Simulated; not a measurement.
## BaFI (P4/nmm, No. 129)

The numbers are results of G0W0@PBEsol+SOC (plane waves, hard PAW, contour deformation, complete-basis limit, spin–orbit shift from PBEsol), not measurements.

Numerical settings: largest k mesh 4×4×2 (not extrapolated in the mesh).

Cell: measured lattice: a = b = 4.654 Å, c = 7.962 Å, α = β = γ = 90.00°.

```json
{
  "band_gap": "5.61 eV"
}
```

Note: spin–orbit coupling enters as the shift of the gap found with a semilocal functional; cell and atoms aren't relaxed at this level.

The result took roughly 90 core-minutes.
